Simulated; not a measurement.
Bader charge (e) of the atoms of the slab's upper half, from the top down, for a constructed model of the (110) surface of bcc Nb, a layer of Mo in place of the second plane (bottom of the slab: a bare face, its two planes held).

All values below come from PBE (plane waves to 420 eV, PAW).

Slab: 6 atoms, 11.6 Å thick at the start; k 14x14x1, smearing 0.1 eV, dipole-corrected; 2 atoms held, the rest relaxed; held to the start's symmetry, so lower structures may exist; no spin, no spin-orbit, no U. It is one candidate, not shown to be the stable structure of the face.

```tsv
atom	depth (Å)	Bader charge (e)
Nb6	0.00	0.11
Mo5	2.11	-0.30
Nb4	4.33	0.19
```
